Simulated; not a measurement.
We look at the surface energy of the P(010) slab, the mean of its two faces. Reaction: 8 P (black phosphorus) → cell A.

Cell A: a slab of P (black phosphorus, Cmce) cut along (010), 8 atoms, rectangular cell of 3.32 × 4.16 Å (13.8 Å²), symmetry Pbcm, 7.2 Å thick under 16 Å of vacuum, in-plane vectors held at the crystal's; planes from bottom to top: P2 × 4, in two layers with no bond between them; all atoms within 0.5 Å of the crystal's sites, so no reconstruction; spin state with PBE: run without spin, k-point mesh 9×7×1.
```yaml
crystal:
  lattice:
    - [3.32275, 0.00000, 0.00000]
    - [0.00000, 4.16055, 0.00000]
    - [0.00000, 0.00000, 22.97853]
  atoms:
    - { symbol: P, position: [0.00000, 0.07191, 0.43658] }
    - { symbol: P, position: [0.00000, 0.92721, 0.34235] }
    - { symbol: P, position: [0.50000, 0.42809, 0.43658] }
    - { symbol: P, position: [0.50000, 0.57279, 0.34235] }
    - { symbol: P, position: [0.50000, 0.07279, 0.65765] }
    - { symbol: P, position: [0.50000, 0.92809, 0.56342] }
    - { symbol: P, position: [0.00000, 0.42721, 0.65765] }
    - { symbol: P, position: [0.00000, 0.57191, 0.56342] }
```

Reference: P (black phosphorus, Cmce), 4 atoms in the cell, a perfect crystal on lattice vectors that match the other cells', k-point mesh 9×7×6 on the run's own vectors.

All numbers come from an electronic-structure code, plane waves with PAW, the program's default PAW set, cutoff 420 eV, 500 eV for r2SCAN. The structures are at rest with PBE+D3(BJ), within the held lattices; other levels are single points on them. HSE06 runs on coarser k-point meshes, mended by the PBE difference between the two meshes. Neutral cells; Fermi-Dirac smearing of at most 0.05 eV in the solids, energies taken to zero width. The lattices are those relaxed with PBE+D3(BJ), so at other levels the solids can be strained, which adds to the spread. A dispersion term (D3(BJ), or D4 for r2SCAN) was computed beside these levels and is taken off wherever the name lacks it. Static lattices, no vibrational contributions. The structures are the rest points that the relaxations reached, not proven lowest. Values are for these cell sizes. The state moves with the level: P (black phosphorus) is free of partly filled levels with HSE06 but metallic or partly filled with PBE.

Q: What is the computed value (HSE06)?

A: 0.04 J/m², for 8 P (black phosphorus) → cell A.

Q: List the value at the remaining levels and say how far they part.

A: 
```json
[
 {"Level": "PBE", "value (J/m²)": "0.02", "less HSE06": "-0.02"},
 {"Level": "PBE+D3(BJ)", "value (J/m²)": "0.35", "less HSE06": "0.31"},
 {"Level": "r2SCAN+D4", "value (J/m²)": "0.22", "less HSE06": "0.18"}
]
```

The levels span 0.33 J/m², from PBE (0.02) to PBE+D3(BJ) (0.35).
